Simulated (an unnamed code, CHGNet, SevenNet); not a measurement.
**TaS₂ (R3m, No. 160, 3 atoms in the cell; start mp-10014; a measured phase of this formula has another space group): equilibrium lattice constant a (hexagonal axes) by level of theory**

No measured value is used here.

| level (code) | value (Å) |
|---|---|
| CHGNet 0.3.0 | 3.342 |
| SevenNet-0 | 3.345 |
| SevenNet-l3i5 | 3.346 |
| LDA (unnamed code) | 3.269 |
| PBE (unnamed code) | 3.341 |
| PBEsol (unnamed code) | … |
| PBE-D3(BJ) (unnamed code) | … |
| PBE-D4 (unnamed code) | 3.311 |

Task: Fill in the missing entries.

Result: 
- PBEsol (unnamed code), value (Å): 3.294
- PBE-D3(BJ) (unnamed code), value (Å): 3.301

Density-functional levels without +SOC have no spin–orbit coupling. The crystal is layered, and the spacing between its weakly bound layers differs far more between the levels than a does. CHGNet 0.3.0, SevenNet-0, SevenNet-l3i5, LDA, PBE, PBEsol, PBE-D3(BJ), PBE-D4: the relaxation could not lower the start's symmetry, so the cell can be a saddle point above a distorted one. Cutoffs and k meshes differ between the levels. The unnamed code's density-functional and Hartree–Fock values are scalar-relativistic unless marked +SOC, with PAW data made under PBE.

Machine-learned potentials (CHGNet 0.3.0, SevenNet-0, SevenNet-l3i5) are trained on DFT data: a solid inside that data is no test of them.

A start named mp-… is a Materials Project structure, which need not be a measured phase.
